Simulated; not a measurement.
# Band gap of Si (Cmcm, No. 63, 12 atoms in the cell; start mp-1095269; another form than the element's usual one) at several levels of theory

No measured value is used here.

| level (code) | value (eV) |
|---|---|
| LDA | 0.40 (indirect) |
| PBEsol | 0.40 (indirect) |
| r²SCAN | 0.69 (indirect) |
| PBE0 | … |
| G0W0@PBEsol+SOC | 1.00 |

**Question.** Some entries are withheld; supply them.

**Answer.** 
- PBE0, value (eV): 1.67 (indirect)

Computed values are for a static lattice.  G0W0@PBEsol+SOC: spin–orbit coupling enters as the shift of the gap found with a semilocal functional. Values are at the PBEsol cell. Cutoffs and k meshes differ between the levels. The program's density-functional and Hartree–Fock values are scalar-relativistic unless marked +SOC, with PAW data made under PBE.

A start named mp-… is a Materials Project structure, which need not be a measured phase.
